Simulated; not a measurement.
```yaml
crystal:
  lattice:
    - [0.00054, 0.00094, 8.09496]
    - [8.11624, 0.00251, 0.00054]
    - [0.00252, 8.08964, 0.00094]
  atoms:
    - { symbol: Au, position: [0.99590, 0.50292, 0.99809] }
    - { symbol: Pd, position: [0.99744, 0.74809, 0.25379] }
    - { symbol: Au, position: [0.24972, 0.74607, 0.99931] }
    - { symbol: Au, position: [0.99799, 0.99719, 0.99987] }
    - { symbol: Pd, position: [0.99891, 0.25163, 0.25104] }
    - { symbol: Pd, position: [0.99829, 0.50343, 0.50211] }
    - { symbol: Pd, position: [0.99860, 0.74705, 0.74534] }
    - { symbol: Au, position: [0.25008, 0.25385, 0.99649] }
    - { symbol: Au, position: [0.24731, 0.50368, 0.25321] }
    - { symbol: Pd, position: [0.24787, 0.74860, 0.50086] }
    - { symbol: Pd, position: [0.50215, 0.50159, 0.99951] }
    - { symbol: Pd, position: [0.50219, 0.74847, 0.25150] }
    - { symbol: Pd, position: [0.74954, 0.74650, 0.00096] }
    - { symbol: Pd, position: [0.99972, 0.99751, 0.49988] }
    - { symbol: Pd, position: [0.99938, 0.25208, 0.74893] }
    - { symbol: Au, position: [0.24828, 0.99624, 0.25538] }
    - { symbol: Au, position: [0.24588, 0.25185, 0.50324] }
    - { symbol: Pd, position: [0.24870, 0.50115, 0.74792] }
    - { symbol: Au, position: [0.50207, 0.99784, 0.00004] }
    - { symbol: Au, position: [0.50174, 0.25235, 0.25120] }
    - { symbol: Au, position: [0.50241, 0.50306, 0.50134] }
    - { symbol: Au, position: [0.50240, 0.74666, 0.74808] }
    - { symbol: Au, position: [0.74961, 0.25487, 0.99805] }
    - { symbol: Pd, position: [0.75118, 0.50378, 0.25078] }
    - { symbol: Pd, position: [0.75280, 0.74742, 0.49903] }
    - { symbol: Au, position: [0.24814, 0.99855, 0.74473] }
    - { symbol: Pd, position: [0.50076, 0.99811, 0.49978] }
    - { symbol: Pd, position: [0.50065, 0.25189, 0.74914] }
    - { symbol: Au, position: [0.75194, 0.99489, 0.25434] }
    - { symbol: Au, position: [0.75475, 0.25307, 0.50147] }
    - { symbol: Pd, position: [0.75134, 0.50196, 0.74915] }
    - { symbol: Au, position: [0.75228, 0.99763, 0.74544] }
```

All values below come from PBE (plane waves to 420 eV, PAW). Scalar-relativistic, without spin–orbit coupling. Its k-point mesh 5×5×5, Fermi–Dirac width 0.05 eV.

### Question
Give the composition and order of this alloy cell, and its volume and bond lengths.

### Answer
A 32-atom cell of (Au,Pd) started in the face-centred cubic structure, site fractions Au 0.500, Pd 0.500, short-range order 0.00 among the nearest mixed sites of the first mixed sublattice (0 is random, a negative value favours unlike neighbours), space group P1 at the end.
- volume per atom: 16.61 Å³
- Au–Pd bonds (within 1.22 times the sum of covalent radii): 2.859 Å on average, from 2.808 to 2.917 (96)
- Au–Au bonds (within 1.22 times the sum of covalent radii): 2.889 Å on average, from 2.810 to 2.958 (48)
- Pd–Pd bonds (within 1.22 times the sum of covalent radii): 2.848 Å on average, from 2.790 to 2.890 (48)
